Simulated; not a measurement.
For Ti₅Si₃ (P6₃/mcm, No. 193), PBE-D3(BJ) (plane waves, PAW) gives:

```
Item                  Result
-------------------  -------
lattice parameter a  7.373 Å
lattice parameter c  5.042 Å
```

**Question.** What does r²SCAN-D4 (plane waves, PAW) give for the same quantities?

**Answer.** 
- lattice constant a: 7.430 Å (goes up by 0.8 %)
- lattice parameter c: 5.096 Å (goes up by 1.1 %)

Changes are worked out from the printed values.

Unless a cell is named, each level is at its own relaxed cell (PBE-D3(BJ) 14.83, r²SCAN-D4 15.23 Å³/atom).

The crystal itself was run without spin with r²SCAN-D4; a magnetic state was not tried in these runs.

The program's density-functional and Hartree–Fock values are scalar-relativistic unless marked +SOC, with PAW data made under PBE.
